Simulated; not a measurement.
Take AgI in the zinc blende structure (space group F-43m, No. 216; a = 6.575 Å) as the base.

Structures relaxed with the program, r2SCAN, PAW, cutoff 500 eV, no SOC, earlier PAW set.

Base:

Simulated powder pattern, Cu Kα1, λ = 1.54056 Å (kinematic, ideal powder, no thermal factors, no anomalous dispersion; the 10 strongest lines at most, above 2 %, up to 2θ = 90°):

```
2θ (°)  I/Imax (%)    hkl
------  ----------  -----
23.41          100  (111)
38.70           79  (220)
45.73           49  (311)
55.88           13  (400)
61.41           20  (331)
70.04           26  (422)
74.99           15  (333)
83.01          8.4  (440)
87.74           15  (531)
```

The change: full substitution Ag → Cu; the structure is relaxed again.

After the change:

Simulated powder pattern, Cu Kα1, λ = 1.54056 Å (kinematic, ideal powder, no thermal factors, no anomalous dispersion; the 10 strongest lines at most, above 2 %, up to 2θ = 90°):

```tsv
2θ (°)	I/Imax (%)	hkl
25.60	100	(111)
29.65	7.8	(200)
42.43	70	(220)
50.21	46	(311)
52.61	2.1	(222)
61.56	11	(400)
67.79	18	(331)
69.80	3.0	(420)
77.62	22	(422)
83.33	14	(511)
```

The indices refer to each structure's own conventional cell; one index is shown for lines that coincide.

Stability against distortions was not tested. All final runs are without spin polarisation.
